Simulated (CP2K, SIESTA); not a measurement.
A CP2K input for a self-consistent single point of the (100) slab of Au (cut from a parent of space group no. 225; 4 atoms in the cell) (DFT PBE, GPW, DZVP-MOLOPT-SR-GTH basis, GTH-PBE potentials (GTH_POTENTIALS)):

```
&GLOBAL
  PROJECT scf
  RUN_TYPE ENERGY_FORCE
  PRINT_LEVEL LOW
&END GLOBAL
&FORCE_EVAL
  METHOD Quickstep
  STRESS_TENSOR ANALYTICAL
  &DFT
    BASIS_SET_FILE_NAME BASIS_MOLOPT
    POTENTIAL_FILE_NAME GTH_POTENTIALS
    &QS
      METHOD GPW
      EPS_DEFAULT 1E-11
    &END QS
    &MGRID
      CUTOFF 500
      REL_CUTOFF 40
      NGRIDS 5
    &END MGRID
    &SCF
      SCF_GUESS ATOMIC
      EPS_SCF 1E-7
      MAX_SCF 100
      ADDED_MOS 8
      &DIAGONALIZATION
        ALGORITHM STANDARD
      &END DIAGONALIZATION
      &MIXING
        METHOD BROYDEN_MIXING
        ALPHA 0.2
        NBUFFER 8
        BETA 1.5
      &END MIXING
      &SMEAR ON
        METHOD GAUSSIAN
        SIGMA [eV] 0.136
      &END SMEAR
    &END SCF
    &KPOINTS
      SCHEME MONKHORST-PACK 10 10 1
      GAMMA_CENTERED T
    &END KPOINTS
    &XC
      &XC_FUNCTIONAL PBE
      &END XC_FUNCTIONAL
    &END XC
    &PRINT
      &MO
        EIGENVALUES T
        OCCUPATION_NUMBERS T
        NDIGITS 8
        FILENAME mo
        &EACH
          QS_SCF 0
        &END EACH
        ADD_LAST NUMERIC
      &END MO
      &MULLIKEN OFF
      &END MULLIKEN
    &END PRINT
  &END DFT
  &SUBSYS
    &CELL
      A 2.96901400 0.00000000 0.00000000
      B -2.96901400 2.96901400 0.00000000
      C 0.00000000 0.00000000 22.25690000
      PERIODIC XYZ
    &END CELL
    &COORD
      SCALED
      Au       0.00000000     0.00000000     0.45314500
      Au       1.00000000     0.50000000     0.35943900
      Au       0.00000000     0.00000000     0.64056100
      Au       1.00000000     0.50000000     0.54685500
    &END COORD
    &KIND Au
      BASIS_SET DZVP-MOLOPT-SR-GTH-q11
      POTENTIAL GTH-PBE-q11
    &END KIND
  &END SUBSYS
  &PRINT
    &FORCES ON
    &END FORCES
    &STRESS_TENSOR ON
    &END STRESS_TENSOR
  &END PRINT
&END FORCE_EVAL
```

Problem. Write the same calculation as an input for SIESTA.

Solution. One input that does it (others would too):

```
# files in the folder: Au.psml (PseudoDojo PBE standard)
SystemName  Au
SystemLabel au

NumberOfAtoms                4
NumberOfSpecies              1
%block ChemicalSpeciesLabel
  1 79 Au
%endblock ChemicalSpeciesLabel
LatticeConstant              2.969014 Ang
%block LatticeVectors
     1.000000000    0.000000000    0.000000000
    -1.000000000    1.000000000    0.000000000
     0.000000000    0.000000000    7.496394426
%endblock LatticeVectors
AtomicCoordinatesFormat      Bohr
%block AtomicCoordinatesAndAtomicSpecies
     0.000000000    0.000000000   19.059027378  1
     2.805311660    2.805311660   15.117804989  1
     0.000000000    0.000000000   26.941640394  1
     2.805311660    2.805311660   23.000418005  1
%endblock AtomicCoordinatesAndAtomicSpecies

XC.functional                GGA
XC.authors                   PBE
PAO.BasisSize                TZP
PAO.EnergyShift              0.01 Ry
MeshCutoff                   300 Ry
%block kgrid.MonkhorstPack
   10   0   0  0.0
    0  10   0  0.0
    0   0   1  0.0
%endblock kgrid.MonkhorstPack
OccupationFunction           MP
OccupationMPOrder            0
ElectronicTemperature        136.0 meV

MaxSCFIterations             150
SCF.Mixer.Method             Pulay
SCF.Mixer.Weight             0.1
SCF.Mixer.History            8
SCF.DM.Tolerance             1.0E-05
Diag.ParallelOverK           true
WriteForces                  true
Charge.Mulliken              end
```

Basis settings and potentials, where a program has them, do not carry over. This input uses DFT, GGA PBE, numerical atomic orbitals TZP, PseudoDojo PBE standard norm-conserving potentials (rewritten from UPF to PSML).

The starting cell comes from a database of computed structures (which also holds hypothetical and non-ambient phases and stackings), without a prior relaxation at this level. The slab is cut from that crystal, and its faces are unrelaxed. Its lattice was rescaled in the plane by a random factor within 2.5 % of one.
